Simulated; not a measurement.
Start from BaTe in the rock salt structure (space group Fm-3m, No. 225; a = 6.941 Å).

Perturbation: hydrostatic tension (pressure −1 GPa).

Levels (PAW): PBEsol (420 eV, scalar-relativistic without spin-orbit coupling); HSE06+SOC (420 eV, spin-orbit coupling included).

The geometry is relaxed with PBEsol.

| Property | Result |
|---|---|
| PBEsol valence-band top at Γ | 0.00, 0.00, 0.00 eV |
| PBEsol lowest conduction level above the VBM at special points | X 1.53 eV; U 2.55 eV; K 2.55 eV; Γ 2.79 eV |

Task: What does HSE06+SOC give at this geometry for the valence-band top at Γ and lowest conduction level above the VBM at special points?

Result: The valence-band top at Γ (three highest Kramers pairs, from the VBM) goes from 0.00, 0.00, 0.00 eV to 0.00, 0.00, -0.92 eV; the lowest conduction level above the VBM at special points becomes X 2.01 eV; U 3.09 eV; K 3.09 eV; Γ 3.45 eV (PBEsol: X 1.53 eV; U 2.55 eV; K 2.55 eV; Γ 2.79 eV). The threefold valence maximum splits by Δso ≈ 0.92 eV.

Single points use the geometry relaxed with PBEsol. HSE06 gaps are upper bounds (no full band path). Differences between runs with and without spin-orbit coupling are approximate. With Te present, leaving out spin-orbit coupling can change the band edges. The levels and masses belong to the bands next to the band gap. Load acts through the strain it causes; cell and atoms are relaxed under it. Stability against distortions was not tested.
